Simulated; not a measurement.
System: Pd vacancy in ScPd (Pm-3m) (neutral cell). All values below come from PBE, PAW (plane waves to 420 eV).

Settings: 36 host sites, the relaxed PBE lattice, a 2×2×3 k-point mesh shifted by half a step, smearing 0.10 eV, spin-restricted, no image-charge correction. Static, classical nuclei. Forms of the defect that were not tried may lie lower.

Barriers: single points on a 3×3×4 k-point mesh shifted by half a step at the bands' geometries (they differ from the bands' own by up to 0.17 eV, and are uncertain by about as much).

The step: one Pd atom jumps into the vacancy from a nearby Pd site. Atoms about the jump, Cartesian Å from the middle of the jump, before and after:

```
atom     x0     y0     z0     x1     y1     z1
----  -----  -----  -----  -----  -----  -----
Pd1    1.70   0.00   0.00  -1.70   0.00   0.00
Sc2   -0.03  -1.64   1.63   0.03  -1.64   1.63
Sc3   -0.03   1.64   1.63   0.03   1.64   1.63
Sc4   -0.03  -1.64  -1.63   0.03  -1.64  -1.63
Sc5   -0.03   1.64  -1.63   0.03   1.64  -1.63
```

Question: Predict the transition state.

Answer: 
```
atom     x      y      z
----  ----  -----  -----
Pd1   0.00   0.00   0.08
Sc2   0.00  -1.89   1.78
Sc3   0.00   1.89   1.78
Sc4   0.00  -1.83  -1.72
Sc5   0.00   1.83  -1.72
```
It lies 1.99 eV above the start and 1.99 eV above the end. The saddle point's order was not checked, and it lies on a symmetry element of the cell, where a band can be held. Symmetry-equivalent saddle points exist between the same ends.
